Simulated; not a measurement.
KNbO3 (Pm-3m), r2SCAN with spin-orbit coupling, rigid bands run with an electronic-structure code: N_v = 4.29e20 cm⁻³ at 300 K and a hole conductivity mass of 2.00 mₑ.

Task: For 1e17 holes per cm³ at 300 K, place the Fermi level, estimate the Seebeck coefficient of a parabolic band with constant τ, and give mobility and conductivity for τ = 10 fs.

Result: The level lies k_BT ln(N_v/p) = 0.216 eV above the valence-band maximum. S ≈ +(k_B/e)[ln(N_v/p) + 5/2] = 936 μV/K, against 951 μV/K from the full bands (mean over directions). μ = eτ/m = 8.79 cm²/(V·s) and σ = peμ = 0.141 S/cm. τ is assumed, not computed.

Band transport and this doping are assumed; polarons and phonon drag are left out.

KNbO3 (Pm-3m): a high-temperature phase held by its symmetry.
